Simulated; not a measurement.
## Short convergence ladders for KNbO₃ (Pm-3m, 5 atoms in the cell)

```
CELL_PARAMETERS angstrom
      3.99990     0.00000     0.00000
      0.00000     3.99990     0.00000
      0.00000     0.00000     3.99990
ATOMIC_POSITIONS crystal
  K  0.00000 0.00000 0.00000
  Nb 0.50000 0.50000 0.50000
  O  0.50000 0.00000 0.50000
  O  0.00000 0.50000 0.50000
  O  0.50000 0.50000 0.00000
```

Base method: PBEsol, default PAW files made with PBE (plane waves).

Base settings: basis.ecutwfc = 420 eV; kpoints.mp_grid.grid = 6 6 6; hamiltonian.xc = pbesol; hamiltonian.pseudopotentials = {kind: paw} (the program's default PAW files); scf.occupations.method = fermi_dirac; scf.occupations.width = 0.01 eV.

Core times come from one kind of shared machine, to one figure; runs under 30 s give none.

**Zone-centre phonons against the cutoff**

In this ladder: scf.occupations.method = fixed; scf.occupations.width = default; phonons.method = dfpt; phonons.dielectric = true; phonons.rigid_motions = translations.

The mesh stays at the base's, so the ladder's end is converged at best in this setting alone.

Frequencies are those of the unrelaxed cell, without the LO-TO term of polar crystals. The cubic cell is held at its symmetric structure, which is unstable against a polar distortion; its soft mode isn't tabulated.

Only quantities that move along the ladder and can be compared are tabulated.

ε∞ and Born charges come from denser meshes that the program picks itself.

```csv
basis.ecutwfc,highest zone-centre frequency (cm⁻¹),largest Born charge (mean of the diagonal) (e),mean ε∞,core time / last (rough)
210 eV,649.9,9.658,6.441,0.4
250 eV,502.0,9.686,6.486,0.4
295 eV,441.9,9.613,6.465,0.4
355 eV,474.6,9.604,6.473,0.5
420 eV,475.3,9.608,6.476,0.6
505 eV,475.0,9.608,6.477,0.7
630 eV,474.9,9.608,6.477,1
```

Coarsest basis.ecutwfc that holds the highest zone-centre frequency within 10 cm⁻¹ of the last step, with all finer ones: 355 eV; the step before is off by 33 cm⁻¹.

Coarsest basis.ecutwfc that holds the mean ε∞ within 0.02 of the last step, with all finer ones: 250 eV, at about 0.4 of the last step's time; the step before is off by 0.036.

**The force threshold of a relaxation**

On KNbO3 (P4mm, 5 atoms in the cell): one atom moved by 0.15 angstrom.

In this ladder: relax = atoms.

The mesh stays at the base's, so the ladder's end is converged at best in this setting alone.

Only quantities that move along the ladder and can be compared are tabulated.

| relax.f_tol | free energy less the last step's (meV/atom) | relaxation steps |
|---|---|---|
| 0.2 eV/Å | 3.31 | 3 |
| 0.1 eV/Å | 3.31 | 4 |
| 0.05 eV/Å | 3.31 | 4 |
| 0.03 eV/Å | 3.31 | 4 |
| 0.02 eV/Å | 3.31 | 4 |
| 0.01 eV/Å | 3.31 | 4 |
| 0.005 eV/Å | 3.31 | 4 |
| 0.002 eV/Å | 0.00 | 14 |
| 0.001 eV/Å | 0.00 | 16 |

Coarsest relax.f_tol that holds the free energy within 0.5 meV/atom of the last step, with all finer ones: 0.002 eV/Å; the step before is off by 3.3 meV/atom.

Two neighbours can agree and both be off: 0.2 eV/Å and 0.1 eV/Å differ by 0.00 meV/atom in the free energy, yet lie about 3.3 meV/atom from the last step. The looser runs stop near the cubic structure, a saddle point where the forces vanish by symmetry; only the two tightest thresholds go on to the lower, polar structure.

On the base run: the starting cell has typed, rounded lattice constants, without a prior relaxation at this level. Its lattice was rescaled by up to half a per cent.

Keys are those of the program.
